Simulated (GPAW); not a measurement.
Worked example: self-consistent single point of KF (Fm-3m, 2 atoms in the cell) in GPAW.

Level of theory: PBEsol, GPAW PAW datasets PBEsol (made by gpaw-setup) (plane waves; GPAW).

```
CELL_PARAMETERS angstrom
      0.00000     2.65627     2.65627
      2.65627     0.00000     2.65627
      2.65627     2.65627     0.00000
ATOMIC_POSITIONS crystal
  K  0.00000 0.00000 0.00000
  F  0.50000 0.50000 0.50000
```

Reference input (self-consistent single point, DFT PBE, plane waves, GPAW PAW datasets PBE (gpaw-data 1.0.1)): mode = pw; ecut = 950 eV; xc = PBE; kpts = 6 6 6; mesh shift (steps) = 0 0 0; occupations.name = fixed-uniform; nbands = -4; convergence.bands = -2; symmetry.symmorphic = false; symmetry.tolerance = 0.0005; maxiter = 120. This run's input differs from it in these lines:

```diff
@@ -13,3 +13,3 @@
 calc = GPAW(mode=PW(950),
-            xc='PBE',
+            xc='PBEsol',
             kpts={'size': (6, 6, 6), 'gamma': True},
```

Its files differ too (potentials: GPAW PAW datasets PBEsol (made by gpaw-setup)).

The program printed (abridged):

```
     iter     time        total  log10-change:
                         energy   eigst   dens
iter:   1 --:--:--    -9.370403   +2.17
iter:   2 --:--:--    -9.211051   +1.27  -1.27
iter:   3 --:--:--    -8.749722   +0.70  -1.31
iter:   4 --:--:--    -8.749037   +0.10  -1.46
iter:   5 --:--:--    -8.822114   -0.54  -1.48
iter:   6 --:--:--    -8.720832   -0.74  -1.75
iter:   7 --:--:--    -8.739749   -1.43  -2.12
iter:   8 --:--:--    -8.721699   -1.74  -2.13
iter:   9 --:--:--    -8.719434   -1.94  -2.51
iter:  10 --:--:--    -8.720050c  -2.50  -2.87
iter:  11 --:--:--    -8.719427c  -2.80  -2.87
   [... lines left out ...]
iter:  15 --:--:--    -8.719434c  -3.98  -3.92
iter:  16 --:--:--    -8.719428c  -4.30  -3.88
iter:  17 --:--:--    -8.719427c  -4.59  -4.17c
iter:  18 --:--:--    -8.719428c  -4.96  -4.27c
iter:  19 --:--:--    -8.719427c  -5.17  -4.21c
iter:  20 --:--:--    -8.719427c  -5.58  -4.41c
iter:  21 --:--:--    -8.719428c  -5.83  -4.50c
   [... 3 lines left out ...]
iter:  25 --:--:--    -8.719428c  -6.43  -4.55c
iter:  26 --:--:--    -8.719428c  -6.37  -4.71c
iter:  27 --:--:--    -8.719428c  -6.91  -4.58c
iter:  28 --:--:--    -8.719428c  -7.09  -5.07c
iter:  29 --:--:--    -8.719428c  -7.74c -5.05c
Converged after 29 iterations.

Dipole moment: (-0.000000, 0.000000, 0.000000) |e|*Ang

Energy contributions relative to reference atoms: (reference = -19066.438704)

Kinetic:         +4.946271
Potential:       -3.584686
External:        +0.000000
XC:              -9.382137
Entropy (-ST):   +0.000000
Local:           -0.698875
SIC:             +0.000000
--------------------------
Free energy:     -8.719428
Extrapolated:    -8.719428

Showing only first 2 kpts
 Kpt  Band  Eigenvalues  Occupancy
  0     6     -0.36377    2.00000
  0     7     -0.36377    2.00000
  0     8      5.76728    0.00000
  0     9     10.29127    0.00000

  1     6     -0.39385    2.00000
  1     7     -0.39385    2.00000
  1     8      6.70164    0.00000
  1     9      9.39821    0.00000

Fermi level: 2.70176

Gap: 6.131 eV
Transition (v -> c):
  (s=0, k=0, n=7, [0.00, 0.00, 0.00]) -> (s=0, k=0, n=8, [0.00, 0.00, 0.00])
No difference between direct/indirect transitions
Energy (eV): -8.719428

Forces in eV/Ang:
  0 K     0.00000    0.00000    0.00000
  1 F    -0.00000    0.00000   -0.00000

Stress tensor:
     0.005177     0.000000     0.000000
     0.000000     0.005177     0.000000
     0.000000     0.000000     0.005177
Stress (GPa, Voigt): [0.8295 0.8295 0.8295 0.     0.     0.    ]
```

The run converged in 29 iterations. GPAW prints stress with tension positive. Against the reference run the gap on the mesh goes from 6.273 to 6.131 eV.

At such cutoffs GPAW's stress carries a finite-basis (Pulay) error, which enters relaxed cells too; its log prints stress with tension positive.

The starting cell comes from a database of computed structures (which also holds hypothetical and non-ambient phases and stackings), without a prior relaxation at this level. Its lattice was rescaled by a random factor within 2.5 % of one.
